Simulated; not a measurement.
The reference is CdSe in the zinc blende structure (space group F-43m, No. 216; a = 6.082 Å). Axes: x, y, z lie along the cube axes.

Method: PBEsol/PAW, no SOC.

Base values:

```
Quantity                             Value
---------------------  -------------------
Valence-band top at Γ  0.00, 0.00, 0.00 eV
```

One thing is altered: compressive biaxial strain of 1.51 % in the plane normal to [110], as in epitaxy on a mismatched substrate; the out-of-plane cell vector and the atoms relax.

Question: Estimate the effect on the valence-band top at Γ, energy relative to the base and in-plane stress.

Answer: The valence-band top at Γ (three highest levels, from the VBM) becomes 0.00, -0.03, -0.14 eV (base: 0.00, 0.00, 0.00 eV); the energy goes up by 3.0 meV/atom; the mean in-plane stress (compression positive) amounts to +1.1 GPa.

The levels and masses belong to the bands next to the band gap. No phonon test of stability was made.
